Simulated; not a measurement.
The complex Se vacancy + Se vacancy in monolayer 1H MoSe2 (the Se site; Se 3.34 Å away, along c) and its isolated parts, neutral cells.

These are PBE, PAW (plane waves to 420 eV) values and carry that method's errors. Cell and caveats: 48-site cell; 3×3×1 Γ-centred k-points; energies good to tenths of an eV.

```tsv
defect	charge	E_f, elements as references (eV)
Se vacancy	0	2.63
Se vacancy	0	2.63
```

Problem. Is the neutral complex bound against two isolated neutral vacancies, and by how much?

Solution. The neutral complex has E_f = 5.00 eV: 2.63 + 2.63 − (5.00) = 0.26 eV, bound.
